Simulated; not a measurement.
# K2Se: response to strain

The reference is K₂Se in the anti-fluorite structure (space group Fm-3m, No. 225; a = 7.610 Å). Axes: x, y, z lie along the cube axes.

Strains are applied to the cell and any free atomic positions relax.

All numbers come from PBEsol/PAW, no spin-orbit coupling.

Notes on the quantities. energy relative to the base: free energy F.

```json
[
 {"uniaxial strain ε_zz (%)": "0", "energy relative to the base (meV/atom)": "0.0"},
 {"uniaxial strain ε_zz (%)": "0.5", "energy relative to the base (meV/atom)": "0.1"},
 {"uniaxial strain ε_zz (%)": "1", "energy relative to the base (meV/atom)": "0.3"},
 {"uniaxial strain ε_zz (%)": "1.5", "energy relative to the base (meV/atom)": "?"},
 {"uniaxial strain ε_zz (%)": "2", "energy relative to the base (meV/atom)": "1.3"},
 {"uniaxial strain ε_zz (%)": "2.5", "energy relative to the base (meV/atom)": "2.1"},
 {"uniaxial strain ε_zz (%)": "3", "energy relative to the base (meV/atom)": "3.0"}
]
```

### Question
Fit ΔE = Aε² + Bε³ (ε in %) to the rows shown and predict the withheld row.

### Answer
Least squares on the printed values gives A = 0.316 and B = 0.0061 meV/atom (largest residual 0.0 meV/atom); this predicts 0.7 meV/atom, and the run gives 0.8 meV/atom, in agreement.

Whether these cells are dynamically stable was not tested.
